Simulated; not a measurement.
# ScCl3 (R-3, No. 148)

Calculation: LDA (plane waves, PAW).

Run with plane-wave cutoff 500 eV, 8×8×8 k mesh, gaussian smearing 0.02 eV, scalar-relativistic PAW data made under PBE.

Cell: relaxed at this level.

For ScCl3 (R-3, No. 148), the equilibrium volume per atom comes out as 23.78 Å³/atom and the equilibrium lattice constant a is 6.222 Å. The lattice parameter c comes out as 17.025 Å. The band gap comes out as 3.46 eV (on the SCF k mesh).

Note: the volume lies 9 % below that of the published cell.

Computed values are for the static lattice.

Cost on a shared machine: roughly 2.8 core-minutes.
